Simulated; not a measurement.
Cell A: NbB2 (P6/mmm), 3 atoms in the cell; spin state with PBE: run without spin, k-point mesh 12×12×10 on the run's own vectors.
```
NbB2
1.0
    3.10741     0.00000     0.00000
   -1.55370     2.69109     0.00000
    0.00000     0.00000     3.33031
Nb B
1 2
Direct
  0.00000   0.00000   0.00000
  0.33333   0.66667   0.50000
  0.66667   0.33333   0.50000
```

Cell B: NbC (rock salt, Fm-3m), 2 atoms in the cell; spin state with PBE: run without spin, k-point mesh 14×14×14 on the run's own vectors.
```
NbC
1.0
    0.00000     2.24258     2.24258
    2.24258     0.00000     2.24258
    2.24258     2.24258     0.00000
Nb C
1 1
Cartesian
  0.00000   0.00000   0.00000
  2.24258   2.24258   2.24258
```

Cell C: NbN (rock salt, Fm-3m), 2 atoms in the cell; spin state with PBE: run without spin, k-point mesh 14×14×14 on the run's own vectors.
```cif
data_NNb
_chemical_formula_sum 'Nb1 N1'
_space_group_name_H-M_alt 'P 1'
_space_group_IT_number 1
_cell_length_a 3.12646
_cell_length_b 3.12646
_cell_length_c 3.12646
_cell_angle_alpha 60.000
_cell_angle_beta 60.000
_cell_angle_gamma 60.000
loop_
_space_group_symop_operation_xyz
  'x, y, z'
loop_
_atom_site_label
_atom_site_type_symbol
_atom_site_fract_x
_atom_site_fract_y
_atom_site_fract_z
_atom_site_occupancy
Nb1 Nb 0.50000 0.50000 0.50000 1
N1 N 0.00000 0.00000 0.00000 1
```

Computed with an electronic-structure code (plane waves, PAW), its PAW set soft_1, cutoff 500 eV. The structures are at rest with PBE; other levels are single points on them. Neutral cells; Fermi-Dirac smearing of at most 0.05 eV in the solids, energies taken to zero width. The lattices are those relaxed with PBE, so at other levels the solids can be strained. No Hubbard U is applied. Spin-orbit coupling is left out. A dispersion term ran beside these levels; it doesn't touch the electrons. Both spins, broadened by a Gaussian of 0.2 eV on the run's mesh.

Put the candidates in order of density of states at the Fermi level (states/eV per atom), highest first, for r2SCAN.

C (0.50), B (0.36), A (0.31)

The program is an electronic-structure code.
